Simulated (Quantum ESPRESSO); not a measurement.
Quantum ESPRESSO is run on Y2Co2O5 (P4/mmm, 9 atoms in the cell), and the run fails. The aim is a self-consistent single point with DFT, LDA (PZ), plane waves, GBRV 1.5 ultrasoft (LDA) pseudopotentials.

Cell that was meant: a = 3.7705 Å, b = 3.7705 Å, c = 6.7705 Å, α = 90.00°, β = 90.00°, γ = 90.00°.

Part of the input:

```fortran
  occupations = 'smearing'
  smearing = 'cold'
  degauss = 0.0099958
  conv_thr = 1.0d-10
/
&electrons
/
ATOMIC_SPECIES
Y     88.9058  y_lda_v1.4.uspp.F.UPF
Co    58.9332  co_lda_v1.2.uspp.F.UPF
```

The program printed (abridged):

```
     This program is part of the open-source Quantum ESPRESSO suite
     for quantum simulation of materials; please cite

 %%%%%%%%%%%%%%%%%%%%%%%%%%%%%%%%%%%%%%%%%%%%%%%%%%%%%%%%%%%%%%%%%%%%%%%%%%%%%%
     Error in routine  read_namelists (1):
      bad line in namelist &system: "  conv_thr = 1.0d-10" (error could be in the previous line)
 %%%%%%%%%%%%%%%%%%%%%%%%%%%%%%%%%%%%%%%%%%%%%%%%%%%%%%%%%%%%%%%%%%%%%%%%%%%%%%

     stopping ...
```

Task: Read the log: what does the program object to, and what is the fix?

Result: The fault is a keyword in the wrong namelist. Each namelist knows its own keys alone. To fix it, move `conv_thr` from `&system` to `&electrons`. The program stopped before any SCF iteration.

An input that runs soundly differs in these lines (not the only fix; some lines may just follow from the change or write a value another way):
```diff
-  conv_thr = 1.0d-10
 /
 &electrons
+  conv_thr = 1.0d-10
 /
```

With that input, the run converged in 14 iterations: free energy E − TS -12850.7113 eV; Fermi level (on the code's own zero) 13.85 eV; pressure -16.25 GPa; largest force (vector length) 0.193 eV/Å (DFT, LDA (PZ), plane waves, GBRV 1.5 ultrasoft (LDA) pseudopotentials).

On the sound input: the starting cell comes from a database of computed structures (which also holds hypothetical and non-ambient phases and stackings), without a prior relaxation at this level. Spin polarisation is off, so a magnetic state, if there is one, cannot be reached. With a pressure of about -16 GPa the cell is away from its equilibrium volume at this level. Without a gap this mesh is coarse (it stands for a supercell whose shortest vector is 19 Å).
